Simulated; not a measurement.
**NiBi in the NiAs type structure (space group P6_3/mmc, No. 194; non-magnetic; a cell from a computed database, its experimental status unchecked)**

```
NiBi
1.0
    4.10652     0.00000     0.00000
   -2.05326     3.55635     0.00000
    0.00000     0.00000     5.16562
Ni Bi
2 2
Direct
  0.00000   0.00000   0.50000
  0.00000   0.00000   0.00000
  0.33333   0.66667   0.25000
  0.66667   0.33333   0.75000
```

All numbers come from plane-wave PAW DFT at the PBEsol level (unnamed code 420 eV), scalar-relativistic without spin-orbit coupling. Settings: 13×13×9 k-points, 0.05 eV Fermi–Dirac smearing.

The volume per atom is 18.86 Å³ and the density is 11.78 g/cm³. The band gap is zero and the total energy is -9023.537 eV/atom (σ→0; compares only within this code and set-up).

No phonon test of stability was made. Starting moments died away, wholly or in part, for the base; another magnetic solution may exist. All final runs are without spin polarisation.
